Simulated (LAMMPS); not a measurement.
Impacts with the tilt varied (azimuth 22°, or 0° at normal incidence); first case: 34 independent impacts of a 200 eV C atom on a fresh (001) slab of C (diamond structure) at 300 K, 0° from the normal (azimuth 0°), each followed for 5.2 ps in a slab 38 Å deep.

Level of theory: classical MD, pair style tersoff/zbl, file SiC.tersoff.zbl; code LAMMPS.

**Question.** Order these cases (tilt (°): 7; 45; 65) by sputter yield, lowest first.

**Answer.** 7 (0.19 ± 0.07 atoms/ion), 45 (0.7 ± 0.1 atoms/ion), 65 (1.1 ± 0.2 atoms/ion)

Caution: no electronic stopping, which lengthens ranges.

Caution: depths under zero lie above the old surface, the extra atoms can include the ion, and sites are counted after a short relaxation.

Caution: the (001) face starts bulk-cut, without dimer rows.
